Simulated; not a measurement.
wurtzite MgTe, (0001) cell, strained to CdSe (MgTe held in this type, which need not be the stable form; held in plane at the lattice of CdSe): strain -4.91 and -4.91 % in plane, +4.02 % along the normal after relaxing.

```
CELL_PARAMETERS angstrom
      4.38280     0.00000     0.00000
     -2.19140     3.79562     0.00000
      0.00000     0.00000     7.80053
ATOMIC_POSITIONS crystal
  Mg 0.33333 0.66667 0.00833
  Te 0.33333 0.66667 0.36767
  Mg 0.66667 0.33333 0.50833
  Te 0.66667 0.33333 0.86767
```

Values marked by level come from PBE (plane waves to 420 eV, PAW); PBE with spin-orbit coupling (plane waves to 420 eV, PAW); HSE06 (plane waves to 420 eV, PAW). Geometries and values that name no level are of the first. Values not marked SOC have no spin–orbit coupling. Its k-point mesh 9×9×4, Fermi–Dirac width 0.01 eV. HSE06 ran on meshes of its own (6×6×3); its edges and gaps are taken over the mesh and over extra points off it, mostly where PBE has its edges.

All levels ran on one geometry.

| level | mesh | gap (eV) | valence edge over the mean potential (eV) | conduction edge (eV) |
|---|---|---|---|---|
| PBE | 9×9×4 | 2.23 | 0.12 | 2.35 |
| HSE06 | 6×6×3 | ? | ? | ? |
| PBE+SOC | 9×9×4 | 1.95 | 0.40 | 2.36 |

**Question.** Complete the blanks.

**Answer.** 
- HSE06, gap (eV): 3.06
- HSE06, valence edge over the mean potential (eV): -0.40
- HSE06, conduction edge (eV): 2.66
